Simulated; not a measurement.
Start of a relaxation of GaP/GaP0.25As0.75 wurtzite (0001) superlattice on GaP (GaP held in this type, which need not be the stable form; the alloy is one fixed pattern in a 16-atom cell, repeated, and so ordered):

```
CELL_PARAMETERS angstrom
      7.76319     0.00000     0.00000
     -3.88159     6.72312     0.00000
      0.00000     0.00000    39.44622
ATOMIC_POSITIONS crystal
  Ga 0.16667 0.33333 0.00000
  Ga 0.16667 0.83333 0.00000
  Ga 0.66667 0.33333 0.00000
  Ga 0.66667 0.83333 0.00000
  P  0.16667 0.33333 0.06096
  P  0.16667 0.83333 0.06096
  P  0.66667 0.33333 0.06096
  P  0.66667 0.83333 0.06096
  Ga 0.33333 0.16667 0.08107
  Ga 0.33333 0.66667 0.08107
  Ga 0.83333 0.16667 0.08107
  Ga 0.83333 0.66667 0.08107
  P  0.33333 0.16667 0.14203
  P  0.33333 0.66667 0.14203
  P  0.83333 0.16667 0.14203
  P  0.83333 0.66667 0.14203
  Ga 0.16667 0.33333 0.16214
  Ga 0.16667 0.83333 0.16214
  Ga 0.66667 0.33333 0.16214
  Ga 0.66667 0.83333 0.16214
  P  0.16667 0.33333 0.22310
  P  0.16667 0.83333 0.22310
  P  0.66667 0.33333 0.22310
  P  0.66667 0.83333 0.22310
  Ga 0.33333 0.16667 0.24321
  Ga 0.33333 0.66667 0.24321
  Ga 0.83333 0.16667 0.24321
  Ga 0.83333 0.66667 0.24321
  P  0.33333 0.16667 0.30417
  P  0.33333 0.66667 0.30417
  P  0.83333 0.16667 0.30417
  P  0.83333 0.66667 0.30417
  Ga 0.16667 0.33333 0.32428
  Ga 0.16667 0.83333 0.32428
  Ga 0.66667 0.33333 0.32428
  Ga 0.66667 0.83333 0.32428
  P  0.16667 0.33333 0.38524
  P  0.16667 0.83333 0.38524
  P  0.66667 0.33333 0.38524
  P  0.66667 0.83333 0.38524
  Ga 0.33333 0.16667 0.40534
  Ga 0.33333 0.66667 0.40534
  Ga 0.83333 0.16667 0.40534
  Ga 0.83333 0.66667 0.40534
  P  0.33333 0.16667 0.46631
  P  0.33333 0.66667 0.46631
  P  0.83333 0.16667 0.46631
  P  0.83333 0.66667 0.46631
  Ga 0.16667 0.33333 0.48641
  Ga 0.16667 0.83333 0.48641
  Ga 0.66667 0.33333 0.48641
  Ga 0.66667 0.83333 0.48641
  As 0.16667 0.33333 0.55078
  P  0.16667 0.83333 0.55078
  As 0.66667 0.33333 0.55078
  As 0.66667 0.83333 0.55078
  Ga 0.33333 0.16667 0.57201
  Ga 0.33333 0.66667 0.57201
  Ga 0.83333 0.16667 0.57201
  Ga 0.83333 0.66667 0.57201
  As 0.33333 0.16667 0.63638
  As 0.33333 0.66667 0.63638
  P  0.83333 0.16667 0.63638
  As 0.83333 0.66667 0.63638
  Ga 0.16667 0.33333 0.65761
  Ga 0.16667 0.83333 0.65761
  Ga 0.66667 0.33333 0.65761
  Ga 0.66667 0.83333 0.65761
  As 0.16667 0.33333 0.72198
  P  0.16667 0.83333 0.72198
  As 0.66667 0.33333 0.72198
  As 0.66667 0.83333 0.72198
  Ga 0.33333 0.16667 0.74321
  Ga 0.33333 0.66667 0.74321
  Ga 0.83333 0.16667 0.74321
  Ga 0.83333 0.66667 0.74321
  As 0.33333 0.16667 0.80758
  As 0.33333 0.66667 0.80758
  P  0.83333 0.16667 0.80758
  As 0.83333 0.66667 0.80758
  Ga 0.16667 0.33333 0.82880
  Ga 0.16667 0.83333 0.82880
  Ga 0.66667 0.33333 0.82880
  Ga 0.66667 0.83333 0.82880
  As 0.16667 0.33333 0.89317
  P  0.16667 0.83333 0.89317
  As 0.66667 0.33333 0.89317
  As 0.66667 0.83333 0.89317
  Ga 0.33333 0.16667 0.91440
  Ga 0.33333 0.66667 0.91440
  Ga 0.83333 0.16667 0.91440
  Ga 0.83333 0.66667 0.91440
  As 0.33333 0.16667 0.97877
  As 0.33333 0.66667 0.97877
  P  0.83333 0.16667 0.97877
  As 0.83333 0.66667 0.97877
```

Computed with PBE (plane waves to 420 eV, PAW). Spin–orbit coupling is left out. Its k-point mesh 5×5×1, Fermi–Dirac width 0.01 eV.

Held fixed: cell quantities a, b, angles; free forces relaxed under 0.025 eV/Å.

### Question
What does it relax into, and how much energy is released?

### Answer
The energy falls by 0.953 eV, and the end has space group P3m1, which the start had and the run cannot lower.

```
CELL_PARAMETERS angstrom
      7.76319     0.00000     0.00000
     -3.88159     6.72312     0.00000
      0.00000     0.00000    39.22040
ATOMIC_POSITIONS crystal
  Ga 0.16052 0.33026 0.99892
  Ga 0.16667 0.83333 0.99972
  Ga 0.66974 0.33026 0.99892
  Ga 0.66974 0.83948 0.99892
  P  0.16582 0.33291 0.05990
  P  0.16667 0.83333 0.06040
  P  0.66709 0.33291 0.05990
  P  0.66709 0.83418 0.05990
  Ga 0.33359 0.16718 0.08047
  Ga 0.33359 0.66641 0.08047
  Ga 0.83333 0.16667 0.08079
  Ga 0.83282 0.66641 0.08047
  P  0.33349 0.16699 0.14151
  P  0.33349 0.66651 0.14151
  P  0.83333 0.16667 0.14171
  P  0.83301 0.66651 0.14151
  Ga 0.16678 0.33339 0.16211
  Ga 0.16667 0.83333 0.16194
  Ga 0.66661 0.33339 0.16211
  Ga 0.66661 0.83322 0.16211
  P  0.16668 0.33334 0.22311
  P  0.16667 0.83333 0.22300
  P  0.66666 0.33334 0.22311
  P  0.66666 0.83332 0.22311
  Ga 0.33329 0.16658 0.24358
  Ga 0.33329 0.66671 0.24358
  Ga 0.83333 0.16667 0.24364
  Ga 0.83342 0.66671 0.24358
  P  0.33331 0.16662 0.30458
  P  0.33331 0.66669 0.30458
  P  0.83333 0.16667 0.30468
  P  0.83338 0.66669 0.30458
  Ga 0.16691 0.33345 0.32514
  Ga 0.16667 0.83333 0.32509
  Ga 0.66655 0.33345 0.32514
  Ga 0.66655 0.83309 0.32514
  P  0.16719 0.33359 0.38618
  P  0.16667 0.83333 0.38610
  P  0.66641 0.33359 0.38618
  P  0.66641 0.83281 0.38618
  Ga 0.33301 0.16603 0.40680
  Ga 0.33301 0.66699 0.40680
  Ga 0.83333 0.16667 0.40636
  Ga 0.83397 0.66699 0.40680
  P  0.33280 0.16560 0.46790
  P  0.33280 0.66720 0.46790
  P  0.83333 0.16667 0.46723
  P  0.83440 0.66720 0.46790
  Ga 0.16579 0.33289 0.48779
  Ga 0.16667 0.83333 0.48918
  Ga 0.66711 0.33289 0.48779
  Ga 0.66711 0.83421 0.48779
  As 0.16544 0.33272 0.55100
  P  0.16667 0.83333 0.55053
  As 0.66728 0.33272 0.55100
  As 0.66728 0.83456 0.55100
  Ga 0.32928 0.15855 0.57283
  Ga 0.32928 0.67072 0.57283
  Ga 0.83333 0.16667 0.57495
  Ga 0.84145 0.67072 0.57283
  As 0.33202 0.16404 0.63600
  As 0.33202 0.66798 0.63600
  P  0.83333 0.16667 0.63599
  As 0.83596 0.66798 0.63600
  Ga 0.15929 0.32965 0.65783
  Ga 0.16667 0.83333 0.66051
  Ga 0.67035 0.32965 0.65783
  Ga 0.67035 0.84071 0.65783
  As 0.16447 0.33223 0.72106
  P  0.16667 0.83333 0.72142
  As 0.66777 0.33223 0.72106
  As 0.66777 0.83553 0.72106
  Ga 0.32979 0.15957 0.74307
  Ga 0.32979 0.67021 0.74307
  Ga 0.83333 0.16667 0.74542
  Ga 0.84043 0.67021 0.74307
  As 0.33225 0.16449 0.80629
  As 0.33225 0.66775 0.80629
  P  0.83333 0.16667 0.80635
  As 0.83551 0.66775 0.80629
  Ga 0.15911 0.32955 0.82816
  Ga 0.16667 0.83333 0.83069
  Ga 0.67045 0.32955 0.82816
  Ga 0.67045 0.84089 0.82816
  As 0.16360 0.33180 0.89136
  P  0.16667 0.83333 0.89166
  As 0.66820 0.33180 0.89136
  As 0.66820 0.83640 0.89136
  Ga 0.33008 0.16016 0.91315
  Ga 0.33008 0.66992 0.91315
  Ga 0.83333 0.16667 0.91620
  Ga 0.83984 0.66992 0.91315
  As 0.33299 0.16598 0.97625
  As 0.33299 0.66701 0.97625
  P  0.83333 0.16667 0.97731
  As 0.83402 0.66701 0.97625
```
